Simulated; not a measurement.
## Energy from pressure between two volumes: AlN (R3m, 2 atoms in the cell)

```xyz
2
Lattice="0.0000 2.2010 2.2010 2.2010 0.0000 2.2010 2.2010 2.2010 0.0000" Properties=species:S:1:pos:R:3 pbc="T T T"
Al     0.0289     0.0289     0.0289
N      1.1005     1.1005     1.1005
```

Method of the run: PBEsol, default PAW files made with PBE (plane waves).

Settings: basis.ecutwfc = 1010 eV; kpoints.mp_grid.grid = 10 10 10; hamiltonian.xc = pbesol; hamiltonian.pseudopotentials = {kind: paw} (the program's default PAW files); scf.occupations.method = fermi_dirac; scf.occupations.width = 0.05 eV. This cutoff ends a ladder whose last two steps agree within 1 meV/atom.

The second cell is the first with its lattice scaled by 0.98, at the same fractional positions.

The starting cell has typed, rounded lattice constants, without a prior relaxation at this level. Its lattice was rescaled by up to half a per cent. The crystal is zinc-blende AlN, not the stable wurtzite phase. One atom was moved a little off its site on purpose, which lowers the symmetry to R3m. The program's pressure includes its estimate of the finite-basis (Pulay) stress.

| cell | volume (Å³/atom) | pressure (GPa) | F less the first cell's (meV/atom) |
|---|---|---|---|
| first | 10.6618 | -2.92 | 0.00 |
| second | 10.0348 | 9.95 | ? |

### Question
Estimate the energy of the second cell from the pressures, and the bulk modulus between the two volumes.

### Answer
With P = −dF/dV, the trapezoid gives ΔF ≈ −(P₁ + P₂)/2 · ΔV = −(3.515 GPa) · (-0.6270 Å³) = 13.76 meV/atom (1 eV/Å³ = 160.22 GPa). The modulus at fixed fractional positions is B = −ΔP/Δln V = 212 GPa, a mean over the interval. P(V) is curved, so the trapezoid lies high by about |ΔV|³·B·(1 + B′)/(12·V̄²) = 1.27 meV/atom for an assumed B′ = 4, which leaves 12.49 meV/atom. The runs gave 12.53 meV/atom, a miss of 0.04 meV/atom. Cases were kept where this miss is small, so the page shows the method and is no test of it.

Left out of this page: 15 runs of the series outside the window shown, repeating another row's setting, or not comparable.

Keys are those of the program.
